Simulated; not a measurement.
# A computed series for BAs: point defects

Start from a 24-atom supercell of BAs in the zinc blende structure (space group F-43m, No. 216; a = 4.768 Å) at its relaxed geometry.

One neutral defect a cell, atoms relaxed at fixed cell.

All numbers come from plane-wave PAW DFT at the PBEsol level (unnamed code 420 eV), without spin-orbit coupling, earlier PAW set.

```json
[
 {"variant": "perfect supercell", "largest displacement of a host atom from its site in the perfect cell": "–", "pressure": "0.0 GPa", "total moment of the cell": "–"},
 {"variant": "B vacancy, symmetric start", "largest displacement of a host atom from its site in the perfect cell": "0.05 Å", "pressure": "-0.8 GPa", "total moment of the cell": "0.0 μB"},
 {"variant": "As interstitial (started 1.95 Å from the nearest host atom), symmetric start", "largest displacement of a host atom from its site in the perfect cell": "0.35 Å", "pressure": "11.9 GPa", "total moment of the cell": "0.0 μB"},
 {"variant": "B interstitial (started 2.06 Å from the nearest host atom)", "largest displacement of a host atom from its site in the perfect cell": "0.14 Å", "pressure": "3.4 GPa", "total moment of the cell": "0.1 μB"},
 {"variant": "Ru on a B site, symmetric start", "largest displacement of a host atom from its site in the perfect cell": "0.20 Å", "pressure": "6.1 GPa", "total moment of the cell": "0.2 μB"},
 {"variant": "H interstitial (started 2.06 Å from the nearest host atom)", "largest displacement of a host atom from its site in the perfect cell": "0.02 Å", "pressure": "1.2 GPa", "total moment of the cell": "1.0 μB"}
]
```

Other magnetic orders, which the real material may have, were not ruled out. The cell is small, so the values are those of an ordered compound at a high defect concentration; dilute-limit values will differ. The mesh was chosen for an insulator and is coarse for the gapless cases: the B vacancy, the As and B interstitials and Ru on a B site, which have an odd number of electrons but no whole odd moment. Their small moments are therefore uncertain. Defects with a symmetric start kept the site's symmetry and may sit on a saddle; the others started slightly shaken. Seeded moments were not kept for B vacancy, As interstitial (started 1.95 Å from the nearest host atom), B interstitial (started 2.06 Å from the nearest host atom) and Ru on a B site.
